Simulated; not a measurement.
(GaAs)7/(CdS)7 wurtzite (11-20) superlattice on CdS (GaAs held in this type, which need not be the stable form), space group Pmc2_1.

The geometry comes from a PBE relaxation.

```xyz
56
Lattice="7.2681 0.0000 0.0000 0.0000 6.8289 0.0000 0.0000 0.0000 28.6437" Properties=species:S:1:pos:R:3 pbc="T T T"
Ga    -0.0066    -0.0855     0.0057
As    -0.0883     2.4191    -0.0142
Ga     4.8519     3.3289     0.0057
As     4.9337     5.8335    -0.0142
Ga     3.6850    -0.1373     1.9605
As     3.5547     2.4101     1.9375
Ga     1.1604     3.2771     1.9605
As     1.2907     5.8246     1.9375
Ga     0.0233    -0.1307     3.9379
As    -0.0532     2.4169     3.9621
Ga     4.8221     3.2838     3.9379
As     4.8986     5.8314     3.9621
Ga     3.6519    -0.1284     5.9468
As     3.5851     2.4189     5.9468
Ga     1.1935     3.2860     5.9468
As     1.2603     5.8334     5.9468
Ga     0.0233    -0.1307     7.9557
As    -0.0532     2.4169     7.9315
Ga     4.8221     3.2838     7.9557
As     4.8986     5.8314     7.9315
Ga     3.6850    -0.1373     9.9332
As     3.5547     2.4101     9.9562
Ga     1.1604     3.2771     9.9332
As     1.2907     5.8246     9.9562
Ga    -0.0066    -0.0855    11.8879
As    -0.0883     2.4191    11.9079
Ga     4.8519     3.3289    11.8879
As     4.9337     5.8335    11.9079
Cd     3.6322     0.0774    13.9222
S      3.7154     2.6927    13.9051
Cd     1.2132     3.4919    13.9222
S      1.1300     6.1071    13.9051
Cd    -0.0548     0.1455    16.0504
S      0.0492     2.7127    16.0911
Cd     4.9002     3.5600    16.0504
S      4.7962     6.1271    16.0911
Cd     3.6059     0.1533    18.1859
S      3.6616     2.7242    18.1515
Cd     1.2395     3.5678    18.1859
S      1.1838     6.1386    18.1515
Cd    -0.0131     0.1433    20.2687
S      0.0153     2.7168    20.2687
Cd     4.8584     3.5577    20.2687
S      4.8301     6.1313    20.2687
Cd     3.6059     0.1533    22.3515
S      3.6616     2.7242    22.3858
Cd     1.2395     3.5678    22.3515
S      1.1838     6.1386    22.3858
Cd    -0.0548     0.1455    24.4869
S      0.0492     2.7127    24.4463
Cd     4.9002     3.5600    24.4869
S      4.7962     6.1271    24.4463
Cd     3.6322     0.0774    26.6152
S      3.7154     2.6927    26.6323
Cd     1.2132     3.4919    26.6152
S      1.1300     6.1071    26.6323
```

Calculation: HSE06 (plane waves to 420 eV, PAW). Scalar-relativistic, without spin–orbit coupling. Its k-point mesh 3×3×1, Fermi–Dirac width 0.01 eV. HSE06 ran on meshes of its own (3×3×1); its edges and gaps are taken over the mesh and over extra points off it, mostly where PBE has its edges.

**Question.** List the levels next to the gap at (0.000, 0.000, 0.500) of this cell's own (folded) zone, from the top of the valence band (the table ends after a fixed count of bands, which can cut a degenerate set).

**Answer.** 
| band | E − E_v (eV) |
|---|---|
| v4 | -0.313 |
| v3 | -0.310 |
| v2 | -0.038 |
| v1 | 0.000 |
| c1 | 1.134 |
| c2 | 1.449 |
| c3 | 1.914 |
| c4 | 2.387 |
